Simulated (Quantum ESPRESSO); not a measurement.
Worked example: self-consistent single point of CoMoP₂ (P6_3/mmc, 8 atoms in the cell) in Quantum ESPRESSO.

Method: PBEsol, PSlibrary PAW (PBE) pseudopotentials (plane waves; Quantum ESPRESSO).

```yaml
crystal:
  lattice:
    - [3.30044, 0.00000, 0.00000]
    - [-1.65022, 2.85826, 0.00000]
    - [0.00000, 0.00000, 11.33872]
  atoms:
    - { symbol: Co, position: [0.00000, 0.00000, 0.75000] }
    - { symbol: Co, position: [0.00000, 0.00000, 0.25000] }
    - { symbol: Mo, position: [0.00000, 0.00000, 0.50000] }
    - { symbol: Mo, position: [0.00000, 0.00000, 0.00000] }
    - { symbol: P, position: [0.66667, 0.33333, 0.64174] }
    - { symbol: P, position: [0.33333, 0.66667, 0.35826] }
    - { symbol: P, position: [0.33333, 0.66667, 0.14174] }
    - { symbol: P, position: [0.66667, 0.33333, 0.85826] }
```

Reference input (self-consistent single point, DFT, PBEsol, plane waves, PSlibrary PAW (PBE) pseudopotentials): ecutwfc = 55 Ry; ecutrho = 330 Ry; occupations = smearing; smearing = mp; degauss = 0.019992 Ry; input_dft = pbesol; K_POINTS = automatic 7 7 2 0 0 0; conv_thr = 1e-10 Ry; mixing_beta = 0.3. This run's input differs from it in these lines:

```diff
@@ -18,4 +18,4 @@
  occupations = 'smearing'
- smearing = 'mp'
- degauss = 0.019992
+ smearing = 'cold'
+ degauss = 0.0036749
  input_dft = 'pbesol'
```

Output, abridged:

```
     Self-consistent Calculation

     iteration #  1     ecut=    55.00 Ry     beta= 0.30

---- Real-time Memory Report at c_bands before calling an iterative solver
           280 MiB given to the printing process from OS
           120 MiB allocation reported by mallinfo(arena+hblkhd)
------------------

     total energy              =   -1255.73645249 Ry
     estimated scf accuracy    <       1.45270470 Ry

     iteration #  2     ecut=    55.00 Ry     beta= 0.30

---- Real-time Memory Report at c_bands before calling an iterative solver
           358 MiB given to the printing process from OS
   [... lines left out ...]

---- Real-time Memory Report at c_bands before calling an iterative solver
           368 MiB given to the printing process from OS
           157 MiB allocation reported by mallinfo(arena+hblkhd)
------------------

     total energy              =   -1256.36988091 Ry
     estimated scf accuracy    <          2.5E-10 Ry

     iteration # 19     ecut=    55.00 Ry     beta= 0.30

---- Real-time Memory Report at c_bands before calling an iterative solver
           368 MiB given to the printing process from OS
           157 MiB allocation reported by mallinfo(arena+hblkhd)
------------------
     End of self-consistent calculation

     the Fermi energy is    15.1635 ev

!    total energy              =   -1256.36988091 Ry
     estimated scf accuracy    <          4.0E-12 Ry
     smearing contrib. (-TS)   =      -0.00016775 Ry
     internal energy E=F+TS    =   -1256.36971316 Ry

      -> PAW hartree energy AE =     328.17416507 Ry
      -> PAW hartree energy PS =    -326.65550883 Ry
      -> PAW xc energy AE      =    -895.23005582 Ry
      -> PAW xc energy PS      =     114.87280514 Ry
      -> total E_H with PAW    =      89.72022968 Ry
      -> total E_XC with PAW   =    -901.72083508 Ry

     convergence has been achieved in  19 iterations

     Forces acting on atoms (cartesian axes, Ry/au):

     atom    1 type  1   force =     0.00000000   -0.00000000    0.00000000
   [... lines left out ...]

     Total force =     0.005562     Total SCF correction =     0.000002

          total   stress  (Ry/bohr**3)                   (kbar)     P=      -86.35
  -0.00057325   0.00000000   0.00000000          -84.33        0.00        0.00
   0.00000000  -0.00057325   0.00000000            0.00      -84.33        0.00
   0.00000000   0.00000000  -0.00061454            0.00        0.00      -90.40

   JOB DONE.
```

The run converged in 19 iterations. Against the reference run the free energy rises by 1.3 meV/atom, the pressure hardly changes (-8.62 to -8.64 GPa) and the largest force stays at 0.072 eV/Å.

The starting cell comes from a database of computed structures (which also holds hypothetical and non-ambient phases and stackings), without a prior relaxation at this level. Spin polarisation is off, so a magnetic state, if there is one, cannot be reached. With a pressure of about -9 GPa the cell is away from its equilibrium volume at this level.

Cost on one core of a shared machine: roughly 5 min.
